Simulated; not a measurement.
**wurtzite AlN: the defect In on the Al site (In_Al)**

Method: PBE, PAW (plane waves to 420 eV). The supercell holds 96 host sites (3×2×2 repeats of the 8-atom orthorhombic cell), with a 2×2×2 shifted k-point sampling for the final energies. Site at the start: the Al site. Finite-size correction: monopole term and site-potential alignment. Dielectric constants: PBE linear response of the host. Host gap at this level: 4.03 eV. A cell of this size leaves errors of a few tenths of an eV. PBE underestimates the host's gap, which shifts levels and can delocalise carriers. Spin–orbit coupling is left out. Each state is the lowest found from its start.

```tsv
charge	moment (μB)	largest move off a lattice site (Å)	image correction with alignment (eV)
+1*	fractional	0.23	–
0	not spin-polarised	0.22	0.00
−1*	1.0	0.40	–
```

* At charge +1 holes occupy the valence band. At charge −1 the added electron lies above the host's conduction-band edge, but the In–N bonds lengthen from 2.11–2.13 to 2.17–2.26 Å, so it is at least partly drawn to In. This cell gives neither charge a level in the gap.

Flagged in the runs: a host whose relaxation on this sampling wasn't shown to rest, a strain field that reaches the edge of the cell.
